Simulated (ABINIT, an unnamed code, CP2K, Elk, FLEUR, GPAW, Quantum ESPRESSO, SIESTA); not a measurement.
One structure in several programs: MoSi2 (P1, 3 atoms in the cell)

Self-consistent single point, at a second geometry (lattice scaled by 0.98). First geometry:

```
CELL_PARAMETERS angstrom
     -1.60500     1.60500     3.92500
      1.60500    -1.60500     3.92500
      1.60500     1.60500    -3.92500
ATOMIC_POSITIONS crystal
  Si 0.65498 0.67219 0.00563
  Si 0.34358 0.34846 0.02831
  Mo 0.00144 0.97936 0.96605
```

Shared settings, as the unnamed code writes them: kpoints.mp_grid.grid = 5 5 7; scf.occupations.method = fermi_dirac; scf.occupations.width = 0.1 eV. Potentials and cutoffs stand in the table.

```
code                                                                                                                                model  ΔF from the first geometry (meV/atom)  pressure (GPa)  largest force (eV/Å)           cutoff
----------------  -----------------------------------------------------------------------------------------------------------------------  -------------------------------------  --------------  --------------------  ---------------
GPAW                                                                                         PBE, GPAW PAW datasets PBE (gpaw-data 1.0.1)                                   57.3           19.57                 2.167           550 eV
FLEUR                                                                        PBE, all-electron FLAPW (FLEUR), scalar-relativistic valence                                   54.9               –                     –  Kmax 4.6 1/bohr
ABINIT                                                           PBE, norm-conserving pseudopotentials (PseudoDojo nc-sr-05 PBE standard)                                   54.3           18.91                 2.148            80 Ry
Elk                                                          PBE, all-electron FP-LAPW, Elk's shipped species files, default APW+lo basis                                   73.7               –                     –          default
Quantum ESPRESSO                                                                           PBE, GBRV 1.5 ultrasoft (PBE) pseudopotentials                                   52.7           18.51                 2.126            40 Ry
unnamed                                                                                                            PBE, default PAW files                                   53.8           18.79                 2.131          default
SIESTA            GGA PBE, numerical atomic orbitals DZP, PseudoDojo PBE standard norm-conserving potentials (rewritten from UPF to PSML)                                   59.4           19.93                 2.183      grid 400 Ry
CP2K                                                              PBE, GPW, DZVP-MOLOPT-SR-GTH basis, GTH-PBE potentials (GTH_POTENTIALS)                                   53.3           18.73                 2.137      grid 500 Ry
```

Size of the force on each atom (eV/Å): Sizes of forces hide their directions.

```json
[
 {"code": "GPAW", "Si1": "1.394", "Si2": "0.941", "Mo3": "2.167"},
 {"code": "ABINIT", "Si1": "1.372", "Si2": "0.940", "Mo3": "2.148"},
 {"code": "Quantum ESPRESSO", "Si1": "1.357", "Si2": "0.929", "Mo3": "2.126"},
 {"code": "unnamed code", "Si1": "1.359", "Si2": "0.934", "Mo3": "2.131"},
 {"code": "SIESTA", "Si1": "1.421", "Si2": "0.934", "Mo3": "2.183"},
 {"code": "CP2K", "Si1": "1.365", "Si2": "0.939", "Mo3": "2.137"}
]
```

A dash marks a value that a program does not give, or that is left out as unsure.

On the unnamed code's run: spin polarisation is off.

The spread over the programs that give each value: ΔF from the first geometry within 21.0 meV/atom; pressure within 1.42 GPa; largest force within 0.057 eV/Å.

SIESTA and CP2K use small atom-centred bases, whose incompleteness enters pressures, forces and empty levels differently from a plane-wave cutoff. FLEUR and Elk treat all electrons, but the usual bases taken here (sphere radii, linearisation, local orbitals, empty states) were not tested for convergence, so the values are no reference for the others. The unnamed code's pressure is given at a fixed set of plane waves, as the other plane-wave codes print theirs; with its correction for the finite basis it is 18.84 GPa. In the pressure, SIESTA (by 1.08) lies more than 1 GPa from the median of the plane-wave programs.

The starting cell has typed, rounded lattice constants, without a prior relaxation at this level. Its atoms were displaced at random from the sites of space group no. 139. For this run, on top of that: lattice scaled by 0.98.

Keys are those of the unnamed code.
